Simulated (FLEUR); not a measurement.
Input and output of a self-consistent single point for CaF2 (Fm-3m, 3 atoms in the cell) (FLEUR).

Method of the run: PBE, all-electron FLAPW (FLEUR), scalar-relativistic valence.

```yaml
crystal:
  lattice:
    - [0.00000, 2.80491, 2.80491]
    - [2.80491, 0.00000, 2.80491]
    - [2.80491, 2.80491, 0.00000]
  atoms:
    - { symbol: Ca, position: [0.00000, 0.00000, 0.00000] }
    - { symbol: F, position: [0.75000, 0.75000, 0.75000] }
    - { symbol: F, position: [0.25000, 0.25000, 0.25000] }
```

Reference input (self-consistent single point, DFT, PBE, all-electron FLAPW (FLEUR), scalar-relativistic valence): Kmax = 3.9 1/bohr; GmaxXC = 15.6 1/bohr; xcFunctional = pbe; jspins = 1; l_soc = F; mode = gauss; fermiSmearingEnergy = 0.00183747 Htr; mesh (inpgen div1-3) = 5 5 5; inpgen gamma flag = false; Gmax = 15.6 1/bohr; numbands = 0; maxIterBroyd = 15. This run's input differs from it in these lines:

```diff
@@ -24,3 +24,3 @@
    <calculationSetup>
-      <cutoffs Kmax="3.9" Gmax="15.6" GmaxXC="15.6" numbands="0"/>
+      <cutoffs Kmax="3.9" Gmax="8.6" GmaxXC="8.6" numbands="0"/>
       <scfLoop itmax="100" minDistance="0.00001" maxIterBroyd="15" imix="Anderson" alpha="0.05" precondParam="0.0" spinf="2.0"/>
```

The program printed (abridged):

```
 Iteration:     1   Distance:      13.24572596 me/bohr^3
 Iteration:     2   Distance:      11.41651209 me/bohr^3
 Iteration:     3   Distance:       5.20681077 me/bohr^3
 Iteration:     4   Distance:       4.40819575 me/bohr^3
 Iteration:     5   Distance:       0.85695563 me/bohr^3
   [... 5 lines left out ...]
 Iteration:    11   Distance:       0.00311376 me/bohr^3
 Iteration:    12   Distance:       0.00052062 me/bohr^3
 Iteration:    13   Distance:       0.00046251 me/bohr^3
 Iteration:    14   Distance:       0.00000322 me/bohr^3
 Run finished successfully
 Stop message:
   Structural relaxation: Done

[file out, last iteration]
             iter=     15
[...]
          total density-effective poten   -1.3815561952E+03
          total charge density-energy d   -5.7033756916E+01
 Updated energy parameters for spin:           1
[...]
 fermi energy and band-weighting factors:
    0.377477    0.377477    0.478371

[...]
FERMIE:
          first approx. to ef    (T=0)  :  -0.009576 htr   (energy of the highest occ. eigenvalue)
          number of occ. states  (T=0)  :        120
          first approx. to seigv (T=0)  : -10.018032 htr
          sum of weights of occ. states :  12.000000
          sum of semicore charge        :   0.000000 e
          fermi energy=  -0.00451 har   work function=   0.12263 ev
          number of valence electrons=  23.99999
   [... lines left out ...]
          total moment                 =     0.00000
 Direct bandgap for spin            1 :   0.26727224388195087       Htr
 ---->    free energy=                      -880.4159621803 htr
   [... lines left out ...]
      extrapolation for T->0
 ---->    total electron energy=            -880.4159621803 htr
 ***** TOTAL FORCES ON ATOMS *****
 TOTAL FORCE FOR ATOM TYPE=  1  X=  0.000   Y=  0.000   Z=  0.000
                       FX_TOT= 0.000000 FY_TOT= 0.000000 FZ_TOT= 0.000000
 TOTAL FORCE FOR ATOM TYPE=  2  X= -2.650   Y= -2.650   Z= -2.650
                       FX_TOT= 0.000000 FY_TOT= 0.000000 FZ_TOT= 0.000000
 Structural relaxation: Done
```

The run converged in 14 iterations. FLEUR gives forces in its relaxation mode, with a further iteration, so its stop message speaks of a relaxation. Against the reference run the free energy goes up by 2.1 meV/atom and the gap on the mesh moves little (7.033 to 7.034 eV).

The starting cell comes from a database of computed structures (which also holds hypothetical and non-ambient phases and stackings), without a prior relaxation at this level. Its lattice was rescaled by a random factor within 2.5 % of one. Values depend on the basis (sphere radii, cutoffs, local orbitals), which need not be converged.
